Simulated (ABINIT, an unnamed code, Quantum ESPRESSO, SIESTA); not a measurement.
ZrN (Fm-3m, 2 atoms in the cell) computed with different codes at matched settings

Self-consistent single point.

```
ZrN
1.0
    0.00000     2.29000     2.29000
    2.29000     0.00000     2.29000
    2.29000     2.29000     0.00000
Zr N
1 1
Direct
  0.00000   0.00000   0.00000
  0.50000   0.50000   0.50000
```

All programs got the same cell, k-point mesh and kind of occupations (in the unnamed code's words: kpoints.mp_grid.grid = 12 12 12; scf.occupations.method = fermi_dirac; scf.occupations.width = 0.1 eV); potentials, basis and cutoffs are each program's usual ones.

| code | model | pressure (GPa) | k-points | cutoff |
|---|---|---|---|---|
| Quantum ESPRESSO | PBE, GBRV 1.5 ultrasoft (PBE) pseudopotentials | 2.33 | 72 | 40 Ry |
| ABINIT | PBE, PAW (JTH v2.0 PBE PAW) | 2.17 | 72 | 52 Ry |
| SIESTA | GGA PBE, numerical atomic orbitals DZP, PseudoDojo PBE standard norm-conserving potentials (rewritten from UPF to PSML) | 4.09 | 948 | grid 350 Ry |
| unnamed code | PBE, default PAW files | 2.08 | 72 | 420 eV |

The spread over the programs that give each value: pressure within 2.01 GPa.

The starting cell has typed, rounded lattice constants, without a prior relaxation at this level.

Why do the programs differ, and what cannot be compared?

Differences of this kind can come from the potentials, where these differ, and from what each basis and cutoff leave unconverged. The zero of total energies and Fermi levels follows the potentials and each program's conventions, so they are not compared here. SIESTA uses small atom-centred bases, whose incompleteness enters pressures, forces and empty levels differently from a plane-wave cutoff. The unnamed code's pressure is given at a fixed set of plane waves, as the other plane-wave codes print theirs; with its correction for the finite basis it is 2.45 GPa (the shift of 0.37 GPa shows how far the cutoff is from converged). The programs reduce the same mesh by symmetry to different extents, which changes the work and not the result. In the pressure, SIESTA (by 1.92) lies more than 1 GPa from the median of the plane-wave programs.

Left out of this page: GPAW, Elk and FLEUR (not drawn, or without a comparable value).

The unnamed code is a quantum-chemistry and plane-wave program.

Keys are those of the unnamed code.
